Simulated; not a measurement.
# Worked sum: energy of one form of Te over another

Subject: the energy of one form of Te over another. The value is E(A) − E(B), in meV per atom.

A: Te (diamond, Fd-3m), 2 atoms in the cell; this is a structure built by hand that this text hasn't matched to a measured one; metallic (partly filled levels) with PBE.
```yaml
crystal:
  lattice:
    - [0.00000, 3.53782, 3.53782]
    - [3.53782, 0.00000, 3.53782]
    - [3.53782, 3.53782, 0.00000]
  atoms:
    - { symbol: Te, position: [0.00000, 0.00000, 0.00000] }
    - { symbol: Te, position: [0.25000, 0.25000, 0.25000] }
```

B: Te (P3₁21), 3 atoms in the cell.
```
CELL_PARAMETERS angstrom
      4.31533     0.00000     0.00000
     -2.15767     3.73719     0.00000
      0.00000     0.00000     5.96839
ATOMIC_POSITIONS crystal
  Te 0.28525 0.00000 0.33333
  Te 0.00000 0.28525 0.66667
  Te 0.71475 0.71475 0.00000
```

Method: PAW, neutral cells at 0 K with nuclei at rest, on structures from PBE+D3(BJ). The program runs with its default PAW set. Other levels take these structures. The lattices are those relaxed with PBE+D3(BJ), so at other levels the solids can be strained, which adds to the spread. The PBE runs included a D3(BJ) dispersion term, which is taken off here; the LDA runs had none. The PAW files were made for PBE and serve at the other functionals too. Space groups of crystals are read within 0.01 Å. The runs are scalar-relativistic, without spin-orbit coupling. No phonons were computed, so the higher form may be unstable once its symmetry is let go.

Total energies of the cells in eV, at zero smearing width. They compare only within one column; the weights balance every element.

```json
[
 {"cell": "A: Te (diamond)", "atoms": "2", "weight": "+3/2", "PBE": "-13959.05605", "LDA": "-13653.32499"},
 {"cell": "B: Te (P3₁21)", "atoms": "3", "weight": "−1", "PBE": "-20939.81573", "LDA": "-20481.58597"}
]
```

PBE: 3/2 × (-13959.05605) − (-20939.81573) = 1.232 eV; dividing by 3 atoms gives 411 meV/atom.

LDA: 3/2 × (-13653.32499) − (-20481.58597) = 1.598 eV; dividing by 3 atoms gives 533 meV/atom.

What follows from the PBE value: Against the thermal energy at 300 K, k_BT = 25.9 meV, the difference of 410.6 meV per atom is 16 k_BT. To turn the order at 1000 K, where k_BT = 86.2 meV, the higher one would need 4.8 k_B per atom more entropy.
